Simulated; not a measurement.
Start from WSi2 (space group I4/mmm, No. 139; a = 3.203 Å, c = 7.816 Å).

Now apply this change: Te takes the place of W on all its sites, then cell and atoms are relaxed.

Levels (PAW): PBEsol (420 eV, scalar-relativistic without spin-orbit coupling); r2SCAN (500 eV, no spin-orbit coupling).

The geometry is relaxed with PBEsol. The symmetry stays I4/mmm, but the cell stretches to a = 3.371 Å, c = 11.792 Å, and each Te keeps only two near Si neighbours (2.71 Å), so the bonding is no longer that of WSi2.

| Item | Result |
|---|---|
| PBEsol pressure | 0.0 GPa |

Question: Predict the pressure from r2SCAN.

Answer: The pressure goes from zero to 1.6 GPa.

The other levels were not relaxed again; they use the same geometry. Swap products start from the parent's structure and symmetry; they can be hypothetical, and stability was not tested.
